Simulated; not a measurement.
Effect of biaxial strain −3.00 %, plane normal [001], relaxed out of plane on K

The parent structure is K in the bcc (W type) structure (space group Im-3m, No. 229; a = 5.2881 Å; relaxed with 0.1 eV smearing). Axes: x, y, z lie along the cube axes.

Perturbation: compressive biaxial strain of 3.00 % in the plane normal to [001], as in epitaxy on a mismatched substrate; the out-of-plane cell vector and the atoms relax.

All numbers come from PBE, scalar-relativistic without spin-orbit coupling. Γ-centred 18×18×18 mesh, Fermi–Dirac width 0.1 eV.

The volume per atom shrinks by 0.22 Å³ (73.94 Å³ → 73.72 Å³) and the energy goes up by 0.4 meV/atom. The band gap remains zero and the out-of-plane strain is +5.96 %. The ratio −ε⊥/ε∥ amounts to 1.99 and the mean in-plane stress (compression positive) comes out as 0.0 GPa.

Final structure (turned so that z lies along the plane normal):

```
K
1.0
    5.12944     0.00000     0.00000
    0.00000     5.12944     0.00000
    2.56472    -2.56472     2.80168
K
1
Direct
  0.00000   0.00000   0.00000
```

Cost of the whole job for the changed cell (relaxation, final SCF and bands): about 60 core-seconds (a rough figure).

Stability against distortions was not tested.
